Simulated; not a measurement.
**TlGaTe2: pressure series**

Base system: TlGaTe2 (space group I4/mcm, No. 140; a = 8.350 Å, c = 6.767 Å).

Cell and atoms are relaxed at each pressure.

Computed with Kohn–Sham DFT with the PBEsol functional, run with PAW and 420 eV plane waves, without spin-orbit coupling, earlier PAW set.

Notes on the quantities. enthalpy: H = E + PV relative to the base's energy.

```json
[
 {"variant": "base", "enthalpy": "–", "band gap": "0.24 eV", "volume per atom": "29.49 Å³"},
 {"variant": "pressure 0.9 GPa", "enthalpy": "+0.16 eV/atom", "band gap": "0.10 eV", "volume per atom": "?"},
 {"variant": "pressure 2.1 GPa", "enthalpy": "+0.37 eV/atom", "band gap": "zero", "volume per atom": "?"},
 {"variant": "pressure 4.5 GPa", "enthalpy": "+0.78 eV/atom", "band gap": "zero", "volume per atom": "?"},
 {"variant": "pressure 9 GPa", "enthalpy": "+1.49 eV/atom", "band gap": "zero", "volume per atom": "24.33 Å³"},
 {"variant": "pressure 15 GPa", "enthalpy": "+2.36 eV/atom", "band gap": "zero", "volume per atom": "?"},
 {"variant": "pressure 22.5 GPa", "enthalpy": "+3.38 eV/atom", "band gap": "zero", "volume per atom": "21.16 Å³"},
 {"variant": "pressure 30 GPa", "enthalpy": "+4.35 eV/atom", "band gap": "zero", "volume per atom": "20.08 Å³"}
]
```

Task: Fill in the withheld entries from the trend.

Result: 
- pressure 0.9 GPa, volume per atom: 28.63 Å³
- pressure 2.1 GPa, volume per atom: 27.68 Å³
- pressure 4.5 GPa, volume per atom: 26.22 Å³
- pressure 15 GPa, volume per atom: 22.61 Å³

A case with no gap was solved on a k-mesh chosen for an insulator, which is coarse for it. Spin-orbit coupling, missing from the scalar runs, can matter with Te and Tl. Load acts through the strain it causes; cell and atoms are relaxed under it. Whether these cells are dynamically stable was not tested. No other phases were tried under pressure. All final runs are without spin polarisation. The zero or small gap of TlGaTe2 can change with the level of theory.
